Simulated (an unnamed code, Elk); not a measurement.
An unnamed-code input for a self-consistent single point of Fe3Ge (Fm-3m, 4 atoms in the cell) (DFT, PBEsol, plane waves, PAW files made with PBE):

Unnamed-code input:
```yaml
crystal:
  lattice:
    - [0.000000, 2.757203, 2.757203]
    - [2.757203, 0.000000, 2.757203]
    - [2.757203, 2.757203, 0.000000]
  atoms:
    - { symbol: Fe, position: [0.500000, 0.500000, 0.500000], spin: 4.0 }
    - { symbol: Fe, position: [0.250000, 0.250000, 0.250000], spin: 4.0 }
    - { symbol: Fe, position: [0.750000, 0.750000, 0.750000], spin: 4.0 }
    - { symbol: Ge, position: [0.000000, 0.000000, 0.000000] }
kpoints:
  mp_grid: { grid: [9, 9, 9] }
hamiltonian:
  xc: pbesol
  pseudopotentials: { paw: { folder: ./paw }, kind: paw }
magnetization:
  spin_polarized: true
scf:
  occupations: { method: fermi_dirac, width: 0.136 }
output:
  forces: true
  eigenvalues: true
  stress: true
```

Task: Give the Elk input for the same structure, mesh, smearing and functional.

Result: This is the input that was run; spellings and numerical settings could be chosen otherwise.

```
tasks
  0

xctype
  22

spinpol
  .true.

reducebf
  0.7

tforce
  .true.

rgkmax
  7.5

gmaxvr
  18.0

lmaxapw
  10

lmaxo
  8

nxlo
  2

lorbcnd
  .true.

lradstp
  2

nrmtscf
  2.0

rmtscf
  0.9

lmaxi
  4

stype
  3

swidth
  0.00499791

scale
  1.889726125

avec
    0.0000000000    2.7572030000    2.7572030000
    2.7572030000    0.0000000000    2.7572030000
    2.7572030000    2.7572030000    0.0000000000

sppath
  'species/'

atoms
  2   : nspecies
  'Fe.in'   : spfname
  3   : natoms; atposl, bfcmt below
  0.5000000000  0.5000000000  0.5000000000    0.0 0.0 -2.0
  0.2500000000  0.2500000000  0.2500000000    0.0 0.0 -2.0
  0.7500000000  0.7500000000  0.7500000000    0.0 0.0 -2.0
  'Ge.in'   : spfname
  1   : natoms; atposl, bfcmt below
  0.0000000000  0.0000000000  0.0000000000    0.0 0.0 0.0

ngridk
  9 9 9
```

Basis settings and potentials, where a program has them, do not carry over. This input uses DFT, PBEsol, all-electron FP-LAPW, Elk's shipped species files, APW+lo basis with extra local orbitals. Both were run: size of the net moment 1.13 μB/atom in the unnamed code and 1.10 in Elk.

On the unnamed code: the starting cell comes from a database of computed structures (which also holds hypothetical and non-ambient phases and stackings), without a prior relaxation at this level. Its lattice was rescaled by a random factor within 2.5 % of one. For this run, on top of that: lattice scaled by 0.98. The magnetic order is the one reached from the typed start; others were not searched systematically. With a pressure of about 16 GPa the cell is away from its equilibrium volume at this level.

On Elk: the starting cell comes from a database of computed structures (which also holds hypothetical and non-ambient phases and stackings), without a prior relaxation at this level. Its lattice was rescaled by a random factor within 2.5 % of one. For this run, on top of that: lattice scaled by 0.98. The magnetic order is the one reached from the typed start; others were not searched systematically. Values depend on the basis (sphere radii, cutoffs, local orbitals), which need not be converged.
